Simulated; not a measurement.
Unnamed-code run on Sn (Imma, 2 atoms in the cell): self-consistent single point

Method: PBE (plane waves, PAW; the unnamed code).

This input was run:

Unnamed-code input:
```yaml
# Sn
crystal:
  lattice:
    - [-2.923745, 2.923745, 1.594770]
    - [2.923745, -2.923745, 1.594770]
    - [2.923745, 2.923745, -1.594770]
  atoms:
    - { symbol: Sn, position: [0.265676, 0.765676, 0.500000] }
    - { symbol: Sn, position: [0.000000, 0.000000, 0.000000] }
basis:
  ecutwfc: 420.0
kpoints:
  mp_grid:
    grid: [12, 12, 12]
hamiltonian:
  xc: pbe
  pseudopotentials:
    kind: paw
scf:
  occupations:
    method: gaussian
    width: 0.1
output:
  forces: true
  eigenvalues: true
  stress: true
```

Output, abridged:

```
WARN dft: RAYON_NUM_THREADS=1 ignored (pool sized by the plan → 1); use --threads N
Pseudopotentials: kind: paw
Pseudopotential: Sn, paw, valence charge 14
Crystal: 2 atoms, lattice volume = 54.530 Å³
Basis set: ecut = 420 eV, 1109 PW (Γ), exchange–correlation on 60×60×60 points (8 copies of the dense FFT grid, shifted against one another)
Bands: 18, of which v1, the nominal top of the filled ones, is band 14 counted from 1 (13 counted from 0)
Symmetry: 8 space group operations
Space group: Imma (ITA 74), of the structure as read, at distance tolerance 3.8e-5 Å
k-points: 280 of 1728
Initial density: superposition of atomic densities (neutral atoms: chi_scale 0, normalization atom), corrected by the library's trained network
Initial wavefunctions: pseudopotential atomic-orbital guess
Eigensolver: davidson
Functional: x = pbe(κ = 0.804, μ = 0.2195149727645171), c = pbe(β = 0.06672455060314922)
SCF iter   1: F=—  HF=-12048.332300 eV  |F-HF|=—  |Δ(HF+E_count)|=         —  Δρ=1.05e-3  dr2=3.36e-4  ethr=1.77e-3  ⟨swp⟩=5.6  Hψ=25026  notcnv=0
all-band conjugate gradients solve this SCF's bands
preconditioner: auto → Kerker (q_TF=auto, 2.441 Å⁻¹)
SCF iter   2: F=—  HF=-12048.331312 eV  |F-HF|=—  |Δ(HF+E_count)|=   9.87e-4  Δρ=6.38e-4  dr2=1.75e-4  ethr=1.20e-6  ⟨swp⟩=2.0  Hψ=11151  notcnv=0
SCF iter   3: F=—  HF=-12048.331309 eV  |F-HF|=—  |Δ(HF+E_count)|=   3.61e-6  Δρ=3.39e-4  dr2=4.91e-5  ethr=6.24e-7  ⟨swp⟩=2.9  Hψ=10449  notcnv=0
SCF iter   4: F=—  HF=-12048.331335 eV  |F-HF|=—  |Δ(HF+E_count)|=   2.59e-5  Δρ=1.39e-4  dr2=6.06e-6  ethr=1.75e-7  ⟨swp⟩=2.0  Hψ=8933  notcnv=0
SCF iter   5: F=—  HF=-12048.331332 eV  |F-HF|=—  |Δ(HF+E_count)|=   3.10e-6  Δρ=5.66e-5  dr2=1.00e-6  ethr=2.16e-8  ⟨swp⟩=2.0  Hψ=7803  notcnv=0
SCF iter   6: F=-12048.331331 eV  HF=-12048.331331 eV  |F-HF|=7.76e-9  |Δ(HF+E_count)|=   6.66e-7  Δρ=5.08e-6  dr2=8.82e-9  ethr=3.57e-10  ⟨swp⟩=3.8  Hψ=23700  notcnv=0
SCF 1 converged in 6 iterations: F = -12048.331331 eV  dr2 = 8.82e-9
SCF converged after 6 iterations
Free energy (F): -12048.331331 eV
Harris-Foulkes:  -12048.331331 eV  (|F-HF|=7.76e-9)
Internal energy: -12048.326564 eV  (E = F + TS)
E sigma→0 (E₀):  -12048.328948 eV
Entropy (-TS):   -0.004767 eV (-2.383 meV/atom)
Fermi energy:    10.671984 eV
--- Per-component energies (eV) ---
  E_band       = -165.836751
  E_kinetic    = 373.406861
  E_local      = -1706.130141  (includes V_loc(G=0)·N_el)
  E_nonlocal   = -64.722096
  E_hartree    = 1067.100300
  E_xc         = -765.297139
  E_vxc        = -192.333113  (∫ρ·V_xc dr)
  E_paw        = -8272.447461  (= ΣΔE_a)
  E_vpaw       = -710.255177  (= ΣTr[D̂ρ^β])
  E_aug_tail   = -0.000001  (compensation charges beyond the density's cutoff)
  E_ewald      = -2680.236888
  E_smearing   = -0.004767  (= −TS)
  E_closure    = -0.000000  (closes the sum)
  Σ components = -12048.331331   (vs F -12048.331331, Δ=0.00e0)
--- Forces (eV/Å), atoms counted from 1 ---
  atom   1  Sn     0.00000000     0.00000000    -0.01889054
  atom   2  Sn     0.00000000     0.00000000     0.01889054
  max |Σ_I F_I| component: 0.00e0 eV/Å
--- Stress (GPa, compression-positive) ---
        1.786692       0.000000       0.000000
        0.000000       2.703922       0.000000
        0.000000       0.000000       1.890118
  P = ⅓ Tr σ = 2.1269 GPa (21.269 kbar)
  The stress holds the Pulay correction. Without it, at fixed plane waves, as pw.x and ABINIT print it: P = 2.0941 GPa
--- Band table (eV; the first three rows and the last of 280) ---
  k-point 0: bands = ["-10.9841", "-10.8960", "-10.8583", "-10.8429", "-10.7071", "-10.6948", "-10.6890", "-10.6800", "-10.6014", "-10.4922", "-0.4259", "7.0401", "8.6924", "8.7297", "13.6561", "16.8508", "16.9268", "17.4684"]
  k-point 1: bands = ["-10.9784", "-10.8970", "-10.8535", "-10.8466", "-10.7067", "-10.6926", "-10.6888", "-10.6785", "-10.6047", "-10.4981", "-0.3635", "6.4973", "8.7847", "9.1339", "13.9480", "16.2737", "16.5342", "17.4794"]
  k-point 2: bands = ["-10.9617", "-10.8995", "-10.8565", "-10.8394", "-10.7111", "-10.6867", "-10.6847", "-10.6742", "-10.6146", "-10.5147", "-0.1763", "5.5128", "9.0070", "9.7898", "14.7892", "15.2448", "15.7219", "17.2629"]
  k-point 279: bands = ["-10.9203", "-10.9007", "-10.7298", "-10.7149", "-10.7075", "-10.7048", "-10.7025", "-10.6887", "-10.6877", "-10.6772", "3.1299", "3.1540", "5.8833", "5.8994", "15.5263", "15.8284", "20.0130", "20.0665"]
```

The run converged in 6 iterations.

The starting cell has typed, rounded lattice constants, without a prior relaxation at this level. Its lattice was rescaled by up to half a per cent. One atom was moved a little off its site on purpose. The unnamed code's pressure includes its estimate of the finite-basis (Pulay) stress.
